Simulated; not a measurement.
Partial pair distribution functions of a relaxed model of amorphous gallium oxide (Ga30O45), broadened by 0.06 Å; density 4.86 g/cm³. Method: PBE, scalar-relativistic without spin-orbit coupling (plane waves to 420 eV, PAW).

Preparation: random packing, a CHGNet melt and quench, and a DFT relaxation. O atoms were pushed apart under 1.9 Å during the dynamics, to hinder bonds among them. It is the lowest in DFT energy of 2 quenches. It is a model cell: composition and starting density were chosen by hand, and all elements were melted together. No dispersion term was used. Its density started from a set value of 4.86 and ended at 4.86 g/cm³. The quench (nominally 88 K/ps over its main leg) was far faster than any real one, so the model tends to hold more defects than a real film. Values belong to this one cell and scatter from quench to quench. The volume was held where the preparation left it, at a PBE pressure of 0.6 GPa. Stress components on the final sampling reach 2.1 GPa.

| r (Å) | g Ga-O | g Ga-Ga | g O-O |
|---|---|---|---|
| 1.60 | 0.01 | 0.00 | 0.00 |
| 1.70 | 0.55 | 0.00 | 0.00 |
| 1.80 | 5.04 | 0.00 | 0.00 |
| 1.90 | 9.30 | 0.00 | 0.00 |
| 2.00 | 4.33 | 0.00 | 0.00 |
| 2.10 | 0.75 | 0.00 | 0.00 |
| 2.20 | 0.16 | 0.00 | 0.00 |
| 2.30 | 0.12 | 0.00 | 0.04 |
| 2.40 | 0.01 | 0.00 | 0.17 |
| 2.50 | 0.02 | 0.00 | 0.48 |
| 2.60 | 0.10 | 0.01 | 0.93 |
| 2.70 | 0.16 | 0.22 | 1.33 |
| 2.80 | 0.24 | 0.92 | 2.29 |
| 2.90 | 0.31 | 1.19 | 3.03 |
| 3.00 | 0.33 | 1.56 | 2.91 |
| 3.10 | 0.37 | 2.50 | 2.59 |
| 3.20 | 0.37 | 3.01 | 2.17 |
| 3.30 | 0.67 | 3.25 | 1.54 |
| 3.40 | 0.85 | 2.49 | 0.76 |
| 3.50 | 0.93 | 1.69 | 0.78 |
| 3.60 | 0.99 | 0.86 | 0.55 |
| 3.70 | 1.03 | 0.73 | 0.66 |
| 3.80 | 1.29 | 0.45 | 0.81 |
| 3.90 | 1.52 | 0.33 | 0.72 |
| 4.00 | 1.33 | 0.42 | 0.48 |
| 4.10 | 1.29 | 0.64 | 0.47 |
| 4.20 | 1.52 | 0.64 | 0.43 |
| 4.30 | 1.33 | 0.61 | 0.39 |
| 4.40 | 1.48 | 0.94 | 0.47 |
| 4.50 | 1.43 | 0.97 | 0.71 |
| 4.60 | 1.28 | 0.84 | 0.84 |
| 4.70 | 1.35 | 0.87 | 1.00 |
| 4.80 | 1.31 | 1.03 | 0.79 |
| 4.90 | 1.04 | 0.92 | 0.99 |

Within 2.38 Å each Ga has 4.33 O neighbours on average.
